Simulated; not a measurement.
The parent structure is TiN in the rock salt structure (space group Fm-3m, No. 225; a = 4.248 Å; relaxed with 0.1 eV smearing). Axes: x, y, z lie along the cube axes.

Method: PBE, without spin-orbit coupling.

Strains are applied to the cell and any free atomic positions relax.

One change was made to it. Results:

| quantity | base | after |
|---|---|---|
| shortest interatomic distance | 2.124 Å | 2.124 Å |
| energy relative to the base (free energy F) | 0 meV/atom | +0.1 meV/atom |
| pressure (mean of the normal stresses, compression positive) | 0.0 GPa | 0.0 GPa |

Q: Which of these changes matches the shifts?
(A) tensor shear ε_xz = +0.22 %
(B) isotropic strain −5.73 %
(C) isotropic strain −0.89 %

A: A, tensor shear ε_xz = +0.22 %. For comparison, the energy relative to the base in the other runs: isotropic strain −0.89 % gives +6.1 meV/atom; isotropic strain −5.73 % gives +0.296 eV/atom.

No phonon test of stability was made. All final runs are without spin polarisation. An odd electron count without spin: TiN.
